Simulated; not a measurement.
Starting geometry of a relaxation of a model of amorphous Si$_{30}$N$_{44}$Hf$_{3}$, as a machine-learned potential (CHGNet) left it. It is a model cell: composition and starting density were chosen by hand, and all elements were melted together.

```xyz
77
Lattice="9.5468 0.0000 0.0000 0.0000 9.5468 0.0000 0.0000 0.0000 9.5468" Properties=species:S:1:pos:R:3 pbc="T T T"
Si     3.2009     4.1550     7.5680
Si     3.8963     7.9575     3.6467
Si     0.8357     4.6218     3.0083
Si     7.6683     0.5152     4.6064
Si     1.1550     5.0637     5.9521
Si     5.6956     0.7983     2.2504
Si     6.0047     4.7336     5.9830
Si     3.4527     1.7517     0.1646
Si     2.7500     2.7890     4.8562
Si     1.2530     7.8692     6.6466
Si     7.5457     2.1478     9.5091
Si     7.5068     5.0530     3.2736
Si     3.2468     8.4999     1.3671
Si     0.6909     2.1579     0.5185
Si     1.7233     9.4980     8.4196
Si     3.2862     2.9671     2.2459
Si     8.5150     0.0878     1.8686
Si     6.8090     9.3765     7.4427
Si     4.8645     4.9359     3.2123
Si     5.2223     2.3240     4.7793
Si     5.6004     4.4881     0.5295
Si     3.9025     0.0645     6.2670
Si     2.6797     5.5721     0.7593
Si     8.9606     7.6339     9.2442
Si     5.5046     2.2380     7.7857
Si     7.1611     6.2781     8.1212
Si     0.2093     4.6754     8.6754
Si     9.4720     2.3611     3.3973
Si     7.9356     7.2956     5.3956
Si     3.7295     6.5013     5.6709
N      6.2420     1.2922     3.8526
N      7.2214     8.9049     5.8363
N      2.9355     0.0772     0.0942
N      9.0679     8.1763     1.2459
N      0.8496     1.3848     8.5237
N      8.6484     5.9673     8.9764
N      4.9358     8.6849     2.3080
N      0.9263     5.5323     4.3772
N      7.1029     0.8947     1.1769
N      8.8746     1.7925     4.9338
N      0.0803     1.4000     1.9452
N      1.6444     2.9701     3.4885
N      9.4879     4.3424     6.9881
N      8.7833     3.9062     2.9333
N      3.7579     1.4327     5.2131
N      0.0313     7.7932     5.5203
N      0.7260     8.1060     8.2974
N      4.2426     8.1830     5.3414
N      3.6900     7.0006     0.6529
N      3.8549     2.6657     8.2525
N      2.2337     2.6690     0.9252
N      7.2213     8.0393     8.5888
N      4.0203     4.4904     1.5189
N      2.4103     8.4137     2.8676
N      2.1957     3.6291     6.2105
N      6.1715     3.0946     9.2708
N      5.9410     2.9911     6.2711
N      7.5685     1.3571     7.9285
N      2.0542     4.8849     8.7714
N      6.3275     5.3661     1.9368
N      9.0002     3.2561     9.5208
N      2.3302     9.2555     6.8408
N      1.3423     5.6360     1.7835
N      8.3939     9.1328     3.4422
N      7.1174     6.0449     6.4344
N      4.4165     5.1952     6.6055
N      5.7877     5.7591     8.9599
N      4.0880     3.4040     3.8392
N      4.0288     6.2412     3.9154
N      7.9760     6.5629     3.8287
N      2.1763     6.4399     6.4357
N      5.1819     0.4747     7.4475
N      6.2243     4.5076     4.2804
N      4.4049     1.7441     1.6412
Hf     5.8263     7.2221     0.8332
Hf     9.2785     2.2698     6.9694
Hf     0.3267     7.4702     3.3274
```

Level of theory: PBE, scalar-relativistic without spin-orbit coupling (plane waves to 420 eV, PAW). Sampling: the zone centre alone; Fermi-Dirac width 0.02 eV; no spin polarisation. The cell may change its shape at fixed volume.

Neighbours within Si-Si 2.60 Å, Si-N 2.26 Å, Si-Hf 2.89 Å, N-N 1.70 Å, N-Hf 2.71 Å, Hf-Hf 3.34 Å count as bonded. Two cations that share two anions don't count as bonded, nor two that share one unless they lie closer than Si-Si 2.38 Å, Si-Hf 2.81 Å, Hf-Hf 3.25 Å.

Task: What does the relaxation do?

Result: The energy falls by 18 meV/atom in 12 steps, and the largest force component goes from 1.06 to 0.012 eV/Å. The run converged. Stress components of up to 0.8 GPa stay. Mean coordination at one set of cut-offs (metal atoms count anions alone where O, N, F or Cl are present): Si 4.10 to 4.13, N 3.16 to 3.18, Hf 5.33 to 5.33.

Task: How do the atoms move (Å, apart from the cell's own change and a common shift)?

Result: 
```csv
atom,dx,dy,dz
Si20,0.15,0.21,-0.03
N63,-0.07,-0.01,-0.20
N69,0.16,0.04,0.05
N38,0.09,0.06,-0.13
N64,-0.13,-0.06,0.07
N45,0.08,0.12,0.07
N60,-0.05,-0.13,0.05
N73,-0.01,-0.11,0.07
N53,-0.09,0.02,-0.08
N61,0.02,-0.07,-0.08
Si23,0.02,0.01,-0.10
N57,0.07,0.01,0.08
N40,0.07,-0.06,0.05
Si5,0.00,0.06,-0.08
N32,0.03,-0.01,0.09
N46,0.02,-0.09,-0.03
Si17,-0.07,-0.04,0.05
Hf76,-0.01,0.09,0.02
N68,0.02,0.03,-0.09
N55,-0.06,0.01,-0.07
N54,0.03,-0.08,0.03
N31,0.03,0.08,0.01
Si1,-0.05,-0.06,-0.03
N43,-0.02,0.09,-0.01
Si14,-0.01,-0.07,-0.04
N67,-0.05,0.01,0.06
Si3,0.03,0.04,-0.07
N65,-0.06,0.05,0.02
Si21,-0.05,-0.06,0.02
Si6,-0.02,0.06,0.04
N52,-0.03,-0.03,0.06
Si12,0.02,-0.06,0.04
Si2,0.07,0.03,0.02
Si30,0.06,0.00,0.04
Si29,-0.02,0.03,-0.06
N49,0.05,0.05,0.02
N51,-0.03,-0.05,-0.03
Si7,0.01,-0.01,0.07
Si25,0.01,-0.06,0.03
N37,0.02,0.05,-0.04
N71,0.03,0.02,-0.05
Si16,-0.06,-0.01,-0.03
N70,-0.04,-0.04,-0.01
N41,-0.05,-0.02,0.03
N66,0.00,-0.06,0.00
N74,-0.01,0.06,0.01
N58,-0.04,0.01,0.04
N34,-0.04,0.00,0.04
Si18,-0.01,0.00,0.06
N59,0.01,-0.03,-0.05
N35,-0.01,-0.05,-0.02
Hf77,0.05,0.02,0.01
Hf75,0.03,0.03,0.04
N39,-0.04,-0.03,0.00
Si24,-0.01,-0.02,0.05
Si9,0.04,0.03,-0.01
N48,0.01,0.04,0.01
N42,0.02,0.02,-0.03
Si8,-0.04,-0.02,0.00
N47,0.00,-0.04,0.00
Si19,0.01,0.04,-0.01
N44,0.01,-0.01,0.04
Si26,-0.03,0.01,0.02
Si4,-0.01,0.01,0.04
Si27,-0.01,0.04,0.00
N72,-0.01,-0.03,0.02
Si10,0.02,-0.03,-0.01
Si22,0.01,0.03,-0.02
Si15,0.00,-0.02,-0.03
N62,0.00,0.00,-0.03
Si11,-0.03,0.00,0.00
Si13,0.02,0.00,0.01
Si28,0.01,-0.02,0.00
N36,-0.02,-0.01,0.01
N50,0.00,-0.01,-0.01
N33,-0.01,0.00,0.00
N56,0.00,0.00,-0.01
```
